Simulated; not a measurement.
Take HgSe in the zinc blende structure (space group F-43m, No. 216; a = 6.2600 Å) as the base. Axes: x, y, z lie along the cube axes.

Calculations: PBE (PAW, no SOC).

For the base:

The pressure is 0.0 GPa. The shortest interatomic distance comes out as 2.711 Å and the band gap is zero.

The change: the cell is stretched by 3.00 % along z with no lateral relaxation; the atoms relax in the strained cell.

Question: What happens to the pressure, energy relative to the base, shortest interatomic distance and band gap?

Answer: The pressure (mean of the normal stresses, compression positive) goes from zero to -1.2 GPa; the energy increases by 4.4 meV/atom; the shortest interatomic distance increases by 0.027 Å (2.711 Å → 2.738 Å); the band gap remains zero.

With Hg present, leaving out spin-orbit coupling can change the band edges. Whether these cells are dynamically stable was not tested. All final runs are without spin polarisation. A zero or small gap of HgSe can be the functional's error rather than a property of the material.
